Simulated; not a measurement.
GaN (zinc blende type) under epitaxial strain on (111)

In-plane vectors held, the normal and the atoms relaxed at PBE; strains carry about 0.1 % of mesh error. Materials are held in the type named, stable or not.

Methods: PBE (plane waves to 420 eV, PAW); r2SCAN (plane waves to 500 eV, PAW); PBE with spin-orbit coupling (plane waves to 420 eV, PAW); HSE06 (plane waves to 420 eV, PAW); HSE06 with spin-orbit coupling (plane waves to 420 eV, PAW). Geometries and values that name no level are of the first. Values not marked SOC have no spin–orbit coupling; PBE gaps are too small against experiment. HSE06 ran on meshes of its own (9×9×3, 6×6×2); its edges and gaps are taken over the mesh and over extra points off it, mostly where PBE has its edges.

| in-plane lattice of | strain a1 (%) | strain a2 (%) | strain along the normal (%) | PBE gap (eV) | HSE06 gap (eV) | HSE06+SOC gap (eV) |
|---|---|---|---|---|---|---|
| SiC | -3.71 | -3.71 | +1.62 | 1.69 | 2.95 | 2.95 |
| AlN | -3.20 | -3.20 | +1.39 | 1.69 | 2.94 | 2.94 |
| BP | 0.00 | 0.00 | 0.00 | [?] | 2.75 | – |
| BAs | +5.74 | +5.74 | -2.12 | 0.66 | 1.78 | – |
| InN | +11.00 | +11.00 | -3.69 | 0.12 | – | – |

Q: Complete the blanks.

A: 
- BP, PBE gap (eV): 1.54
